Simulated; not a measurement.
Input:

```
O2Si
1.0
    2.69349     0.00000     0.00000
    0.00000     5.98661     0.00000
    0.00000     2.99330     2.99330
Si O
2 4
Direct
  0.50000   0.50000   0.00000
  0.00000   0.00000   0.00000
  0.00000   0.30684   0.38632
  0.00000   0.69316   0.61368
  0.50000   0.19316   0.00000
  0.50000   0.80684   0.00000
```

Space group of this cell: P4_2/mnm, rutile. The cell is taken as given; by r2SCAN its mean pressure is -9.6 GPa.

The current runs along the normal of the first two printed vectors, the (110) plane. All runs by the program, plane waves and PAW, without spin-orbit coupling; the base is r2SCAN.

| run | mean pressure (GPa) | gap (eV) | mid-gap κ (1/Å) |
|---|---|---|---|
| base | -9.6 | 5.97 | 0.415 |
| all lengths scaled by 0.98 | 10.8 | 7.09 | 0.460 |
| all lengths scaled by 1.02 | -25.1 | ? | ? |
| lda in place of r2scan | -14.1 | 5.01 | 0.387 |
| lengths across the current scaled by 0.98, ions clamped | 4.1 | ? | ? |
| lengths across the current scaled by 1.02, ions clamped | -20.7 | 5.22 | 0.387 |
| lengths along the current scaled by 0.97, ions clamped | -0.4 | 6.40 | 0.443 |
| lengths along the current scaled by 1.03, ions clamped | -16.9 | 5.48 | 0.387 |
| pbesol in place of r2scan | -6.6 | ? | ? |

Question: Fill in the missing entries.

Answer: 
- all lengths scaled by 1.02, gap (eV): 4.93
- all lengths scaled by 1.02, mid-gap κ (1/Å): 0.369
- lengths across the current scaled by 0.98, ions clamped, gap (eV): 6.73
- lengths across the current scaled by 0.98, ions clamped, mid-gap κ (1/Å): 0.440
- pbesol in place of r2scan, gap (eV): 4.98
- pbesol in place of r2scan, mid-gap κ (1/Å): 0.382
